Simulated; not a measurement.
Consider the energy change on adding C to slab B from C (graphite). Reaction: cell B + C (graphite) → cell A. The sign is products less reactants.

Cell A: a slab of composition Ti4Al4C2 built on TiAl (P4/mmm) (101), with 8 atoms on that crystal's sites, 10 atoms, rectangular cell of 2.78 × 4.89 Å (13.6 Å²), symmetry Pm within 0.02 Å, 9.0 Å thick under 15 Å of vacuum, in-plane vectors held at the crystal's; planes from bottom to top: TiAl × 4 | C2, its two faces unlike (dipole correction applied); foreign atoms: C in an endless zigzag chain along the short in-plane vector (each C bonded to two others, across the cell's edge), not separate C2 molecules, with the nearest Ti at 2.08 Å; against B it holds C more, on a cell with two atoms a plane; spin state with PBE: run without spin, k-point mesh 16×9×1.
```yaml
crystal:
  lattice:
    - [2.78295, 0.00000, 0.00000]
    - [0.00000, 4.88515, 0.00000]
    - [0.00000, 0.00000, 24.05149]
  atoms:
    - { symbol: Ti, position: [0.50000, 0.24697, 0.32961] }
    - { symbol: Al, position: [0.00000, 0.74331, 0.32304] }
    - { symbol: Ti, position: [0.50000, 0.92551, 0.42222] }
    - { symbol: Al, position: [0.00000, 0.42520, 0.42176] }
    - { symbol: Ti, position: [0.50000, 0.59809, 0.51664] }
    - { symbol: Al, position: [0.00000, 0.09838, 0.51771] }
    - { symbol: Ti, position: [0.50000, 0.28172, 0.61719] }
    - { symbol: Al, position: [0.00000, 0.78507, 0.61093] }
    - { symbol: C, position: [0.00000, 0.44997, 0.68232] }
    - { symbol: C, position: [0.50000, 0.46168, 0.69548] }
```

Cell B: a slab of TiAl (P4/mmm) cut along (101), 9 atoms, rectangular cell of 2.78 × 4.89 Å (13.6 Å²), symmetry Pm within 0.02 Å, 8.1 Å thick under 16 Å of vacuum, in-plane vectors held at the crystal's; planes from bottom to top: TiAl × 4 | C, its two faces unlike (dipole correction applied); added, foreign or displaced atoms, above the top plane: C bound to 2 Ti at 1.89 Å and 1 Al at 1.94 Å; spin state with PBE: run without spin, k-point mesh 16×9×1.
```
CELL_PARAMETERS angstrom
      2.78295     0.00000     0.00000
      0.00000     4.88515     0.00000
      0.00000     0.00000    24.05149
ATOMIC_POSITIONS crystal
  Ti 0.50000 0.22818 0.33372
  Al 0.00000 0.72502 0.32716
  Ti 0.50000 0.90339 0.42621
  Al 0.00000 0.40324 0.42667
  Ti 0.50000 0.57825 0.52189
  Al 0.00000 0.07417 0.52046
  Ti 0.50000 0.18205 0.62022
  Al 0.00000 0.69341 0.62942
  C  0.00000 0.33322 0.66374
```

Reference: C (graphite, P6₃/mmc), 4 atoms in the cell, k-point mesh 18×18×6 on the run's own vectors. Conventional cell: a = b = 2.465 Å, c = 6.741 Å, α = β = 90.00°, γ = 120.00°.

Computed with an electronic-structure code (plane waves, PAW), its PAW set soft_1, cutoff 420 eV, 500 eV for r2SCAN. The structures are at rest with PBE+D3(BJ), within the held lattices; other levels are single points on them. Neutral cells; Fermi-Dirac smearing of at most 0.10 eV in the solids, energies taken to zero width. The lattices are those relaxed with PBE+D3(BJ) or held as stated, so at other levels the solids can be strained, which adds to the spread. A dispersion term (D3(BJ), or D4 for r2SCAN) was computed beside these levels and is taken off wherever the name lacks it. Static lattices, no vibrational contributions. The structures are the rest points that the relaxations reached, not proven lowest. No correction for cell size. Cell A has symmetry Pm within 0.02 Å and got no random move, so less symmetric positions, which may lie lower, weren't tried. Cell B has symmetry Pm within 0.02 Å and got no random move, so less symmetric positions, which may lie lower, weren't tried.

Estimate the value that PBE returns for this input.

-0.52 eV, for cell B + C (graphite) → cell A.

What do the other levels give, and how wide is the spread?


```tsv
Functional	value (eV)	less PBE
PBE+D3(BJ)	-0.52	0.00
r2SCAN	-0.42	0.10
r2SCAN+D4	-0.39	0.13
```

The levels shown span 0.13 eV, from PBE (-0.52) to r2SCAN+D4 (-0.39).

The program is a quantum-chemistry and plane-wave code.
